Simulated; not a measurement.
Start of a relaxation of (AlP)6/(GaAs)6 zinc blende (001) superlattice on GaAs:

```yaml
crystal:
  lattice:
    - [4.06417, 0.00000, 0.00000]
    - [0.00000, 4.06417, 0.00000]
    - [0.00000, 0.00000, 33.22832]
  atoms:
    - { symbol: Al, position: [0.00000, 0.00000, 0.00000] }
    - { symbol: P, position: [0.50000, 0.00000, 0.04013] }
    - { symbol: Al, position: [0.50000, 0.50000, 0.08027] }
    - { symbol: P, position: [0.00000, 0.50000, 0.12040] }
    - { symbol: Al, position: [0.00000, 0.00000, 0.16054] }
    - { symbol: P, position: [0.50000, 0.00000, 0.20067] }
    - { symbol: Al, position: [0.50000, 0.50000, 0.24080] }
    - { symbol: P, position: [0.00000, 0.50000, 0.28094] }
    - { symbol: Al, position: [0.00000, 0.00000, 0.32107] }
    - { symbol: P, position: [0.50000, 0.00000, 0.36121] }
    - { symbol: Al, position: [0.50000, 0.50000, 0.40134] }
    - { symbol: P, position: [0.00000, 0.50000, 0.44147] }
    - { symbol: Ga, position: [0.00000, 0.00000, 0.48314] }
    - { symbol: As, position: [0.50000, 0.00000, 0.52634] }
    - { symbol: Ga, position: [0.50000, 0.50000, 0.56954] }
    - { symbol: As, position: [0.00000, 0.50000, 0.61274] }
    - { symbol: Ga, position: [0.00000, 0.00000, 0.65594] }
    - { symbol: As, position: [0.50000, 0.00000, 0.69914] }
    - { symbol: Ga, position: [0.50000, 0.50000, 0.74234] }
    - { symbol: As, position: [0.00000, 0.50000, 0.78554] }
    - { symbol: Ga, position: [0.00000, 0.00000, 0.82874] }
    - { symbol: As, position: [0.50000, 0.00000, 0.87193] }
    - { symbol: Ga, position: [0.50000, 0.50000, 0.91513] }
    - { symbol: As, position: [0.00000, 0.50000, 0.95833] }
```

These are PBE (plane waves to 420 eV, PAW) values and carry that method's errors. No spin–orbit coupling. Its k-point mesh 8×8×1, Fermi–Dirac width 0.01 eV.

Held fixed: cell quantities a, b, angles; free forces relaxed under 0.02 eV/Å.

**Question.** What does it relax into, and how much energy is released?

**Answer.** The energy falls by 0.026 eV, and the end has space group Pmm2, which the start had and the run cannot lower.

```yaml
crystal:
  lattice:
    - [4.06417, 0.00000, 0.00000]
    - [0.00000, 4.06417, 0.00000]
    - [0.00000, 0.00000, 33.00202]
  atoms:
    - { symbol: Al, position: [0.00000, 0.00000, 0.00219] }
    - { symbol: P, position: [0.50000, 0.00000, 0.04216] }
    - { symbol: Al, position: [0.50000, 0.50000, 0.08207] }
    - { symbol: P, position: [0.00000, 0.50000, 0.12191] }
    - { symbol: Al, position: [0.00000, 0.00000, 0.16177] }
    - { symbol: P, position: [0.50000, 0.00000, 0.20161] }
    - { symbol: Al, position: [0.50000, 0.50000, 0.24147] }
    - { symbol: P, position: [0.00000, 0.50000, 0.28130] }
    - { symbol: Al, position: [0.00000, 0.00000, 0.32117] }
    - { symbol: P, position: [0.50000, 0.00000, 0.36100] }
    - { symbol: Al, position: [0.50000, 0.50000, 0.40079] }
    - { symbol: P, position: [0.00000, 0.50000, 0.44045] }
    - { symbol: Ga, position: [0.00000, 0.00000, 0.48092] }
    - { symbol: As, position: [0.50000, 0.00000, 0.52437] }
    - { symbol: Ga, position: [0.50000, 0.50000, 0.56776] }
    - { symbol: As, position: [0.00000, 0.50000, 0.61123] }
    - { symbol: Ga, position: [0.00000, 0.00000, 0.65472] }
    - { symbol: As, position: [0.50000, 0.00000, 0.69820] }
    - { symbol: Ga, position: [0.50000, 0.50000, 0.74170] }
    - { symbol: As, position: [0.00000, 0.50000, 0.78520] }
    - { symbol: Ga, position: [0.00000, 0.00000, 0.82870] }
    - { symbol: As, position: [0.50000, 0.00000, 0.87217] }
    - { symbol: Ga, position: [0.50000, 0.50000, 0.91566] }
    - { symbol: As, position: [0.00000, 0.50000, 0.95918] }
```
